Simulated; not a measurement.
The parent structure is PbZrO₃ in a five-atom polar cell (space group Amm2, No. 38), not the antiferroelectric Pbam phase found at room temperature.

```xyz
5
Lattice="4.1332 0.0000 0.0000 0.0000 2.9471 3.0122 0.0000 -2.9471 3.0122" Properties=species:S:1:pos:R:3 pbc="T T T"
Zr     2.0666     0.0000     3.0547
Pb     0.0000     0.0000     5.7114
O      2.0666    -1.5661     1.7855
O      2.0666     1.5661     1.7855
O      0.0000     0.0000     3.3683
```

Cartesian axes are those of the cell as printed.

Method: plane-wave PAW DFT at the r2SCAN level (unnamed code 500 eV), no SOC, earlier PAW set.

Strains are applied to the cell and any free atomic positions relax; under biaxial strain the out-of-plane vector relaxes too; under stress the whole cell relaxes.

One change was made to it. Results:

```json
[
 {"quantity": "energy relative to the base (free energy F)", "base": "0 meV/atom", "after": "+0.2 meV/atom"},
 {"quantity": "band gap", "base": "3.12 eV", "after": "3.12 eV"}
]
```

Task: Name the change that was made.
A. uniaxial stress, 1 GPa compression along x
B. biaxial strain +3.52 %, plane normal [001], relaxed out of plane
C. uniaxial stress, 3 GPa tension along z

Result: A, uniaxial stress, 1 GPa compression along x. For comparison, the energy relative to the base in the other runs: uniaxial stress, 3 GPa tension along z gives +3.2 meV/atom; biaxial strain +3.52 %, plane normal [001], relaxed out of plane gives +29 meV/atom.

Spin-orbit coupling, missing from the scalar runs, can matter with Pb. Gaps are read on the SCF mesh and a high-symmetry path. Stability under load was not tested beyond the relaxation.
